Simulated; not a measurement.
Base system: SiC (space group P6_3mc, No. 186).

```yaml
crystal:
  lattice:
    - [3.09415, 0.00000, 0.00000]
    - [-1.54707, 2.67961, 0.00000]
    - [0.00000, 0.00000, 10.12926]
  atoms:
    - { symbol: Si, position: [0.00000, 0.00000, 0.50031] }
    - { symbol: Si, position: [0.00000, 0.00000, 0.00031] }
    - { symbol: Si, position: [0.33333, 0.66667, 0.25025] }
    - { symbol: Si, position: [0.66667, 0.33333, 0.75025] }
    - { symbol: C, position: [0.00000, 0.00000, 0.31285] }
    - { symbol: C, position: [0.00000, 0.00000, 0.81285] }
    - { symbol: C, position: [0.33333, 0.66667, 0.06221] }
    - { symbol: C, position: [0.66667, 0.33333, 0.56221] }
```

Cartesian axes are those of the cell as printed.

Level of theory: Kohn–Sham DFT with the PBE functional, run with PAW and 420 eV plane waves, no spin-orbit coupling.

Now apply this change: tensor shear ε_xz = +1.20 % (engineering shear γ = 0.0240); the atoms relax in the strained cell.

**Question.** Predict the stress tensor and what it implies for the stiffness.

**Answer.** Stress of the strained cell less that of the base (GPa, compression positive):
```
  -0.05    0.00   -3.77
   0.00    0.04    0.00
  -3.77    0.00    0.08
```

Then −Δσ/γ with γ = 2ε = 0.0240 gives relaxed-ion elastic constants: C55 ≈ 157 GPa.

No phonon test of stability was made.
